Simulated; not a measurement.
**Effect of pressure −1 GPa on FeS2**

The reference is FeS₂ (space group Pa-3, No. 205; a = 5.4029 Å; non-magnetic).

Perturbation: hydrostatic tension (pressure −1 GPa).

Calculations: r2SCAN (plane waves to 500 eV, PAW, no spin-orbit coupling). Settings: 5×5×5 k-points, 0.05 eV Fermi–Dirac smearing.

```csv
quantity,base,changed,shift
volume per atom,13.14 Å³,13.23 Å³,+0.09 Å³
density,5.05 g/cm³,5.02 g/cm³,-0.03 g/cm³
lattice parameter a,10.210 bohr,10.232 bohr,+0.022 bohr
shortest interatomic distance,4.067 bohr,4.073 bohr,+0.006 bohr
enthalpy H = E + PV relative to the base's energy,–,-0.08 eV/atom,–
band gap (an upper bound: an edge found on the path is not a true extremum; both cells),0.92 eV,0.93 eV,+0.01 eV
```

Final structure:

```yaml
crystal:
  lattice:
    - [5.41461, 0.00000, 0.00000]
    - [0.00000, 5.41461, 0.00000]
    - [0.00000, 0.00000, 5.41461]
  atoms:
    - { symbol: Fe, position: [0.00000, 0.00000, 0.00000] }
    - { symbol: Fe, position: [0.50000, 0.50000, 0.00000] }
    - { symbol: Fe, position: [0.00000, 0.50000, 0.50000] }
    - { symbol: Fe, position: [0.50000, 0.00000, 0.50000] }
    - { symbol: S, position: [0.38510, 0.38510, 0.38510] }
    - { symbol: S, position: [0.88510, 0.11490, 0.61490] }
    - { symbol: S, position: [0.61490, 0.88510, 0.11490] }
    - { symbol: S, position: [0.11490, 0.61490, 0.88510] }
    - { symbol: S, position: [0.61490, 0.61490, 0.61490] }
    - { symbol: S, position: [0.11490, 0.88510, 0.38510] }
    - { symbol: S, position: [0.38510, 0.11490, 0.88510] }
    - { symbol: S, position: [0.88510, 0.38510, 0.11490] }
```

Load acts through the strain it causes; cell and atoms are relaxed under it. Stability against distortions was not tested. Seeded moments were not kept for the base. All final runs are without spin polarisation.

The program is a first-principles code.
